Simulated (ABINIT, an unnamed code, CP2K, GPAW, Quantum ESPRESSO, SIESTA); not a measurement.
**Code comparison for CdSe (P6_3mc, 8 atoms in the cell)**

Self-consistent single point.

```
CdSe
1.0
    4.40678     0.00000     0.00000
   -2.20339     3.81638     0.00000
    0.00000     0.00000    14.42666
Cd Se
4 4
Cartesian
  0.00000   0.00000   0.00000
  0.00000   0.00000   7.21333
  2.20339   1.27213  10.82259
  0.00000   2.54426   3.60926
  0.00000   0.00000  11.71676
  0.00000   0.00000   4.50343
  2.20339   1.27213   8.12639
  0.00000   2.54426   0.91306
```

Shared settings, as the unnamed code writes them: kpoints.mp_grid.grid = 4 4 1; scf.occupations.method = fermi_dirac; scf.occupations.width = 0.1 eV. Potentials and cutoffs stand in the table.

| code | model | pressure (GPa) | largest force (eV/Å) | cutoff |
|---|---|---|---|---|
| SIESTA | LDA PW92, numerical atomic orbitals DZP, PseudoDojo LDA standard norm-conserving potentials (rewritten from UPF to PSML) | -6.56 | 0.089 | grid 300 Ry |
| Quantum ESPRESSO | LDA (PZ), GBRV 1.5 ultrasoft (LDA) pseudopotentials | -4.85 | 0.079 | 40 Ry |
| GPAW | LDA (Perdew-Wang 92), GPAW PAW datasets LDA (gpaw-data 1.0.1) | -5.00 | 0.077 | 600 eV |
| ABINIT | LDA (PW92), PAW (JTH v2.0 LDA PAW) | -4.86 | 0.078 | 20 Ha |
| CP2K | LDA (Pade form), GPW, TZVP-MOLOPT-SR-GTH basis, GTH-PADE potentials (GTH_POTENTIALS) | -4.30 | 0.080 | grid 500 Ry |
| unnamed code | LDA (PW92), default PAW files made with PBE | -4.86 | 0.077 | 420 eV |

Size of the force on each atom (eV/Å): Sizes of forces hide their directions.

```csv
code,Cd1,Cd2,Cd3,Cd4,Se5,Se6,Se7,Se8
SIESTA,0.004,0.004,0.023,0.023,0.089,0.089,0.058,0.058
Quantum ESPRESSO,0.011,0.011,0.009,0.009,0.079,0.079,0.059,0.059
GPAW,0.009,0.009,0.009,0.009,0.077,0.077,0.059,0.059
ABINIT,0.010,0.010,0.009,0.009,0.078,0.078,0.060,0.060
CP2K,0.012,0.012,0.007,0.007,0.080,0.080,0.061,0.061
unnamed code,0.009,0.009,0.009,0.009,0.077,0.077,0.060,0.060
```

The spread over the programs that give each value: pressure within 2.26 GPa; largest force within 0.012 eV/Å.

SIESTA and CP2K use small atom-centred bases, whose incompleteness enters pressures, forces and empty levels differently from a plane-wave cutoff. The unnamed code's pressure is given at a fixed set of plane waves, as the other plane-wave codes print theirs. The same LDA comes in different parametrisations, which differ slightly. In the pressure, SIESTA (by 1.71) lies more than 1 GPa from the median of the plane-wave programs.

The shared mesh is coarse (it stands for a supercell whose shortest vector is 14 Å), so the values are not converged in it.

The starting cell was generated: these elements placed on a structure prototype, without a prior relaxation; it need not be a known phase or ordering of this composition. Its lattice was rescaled by a random factor within 2.5 % of one.

Keys are those of the unnamed code.
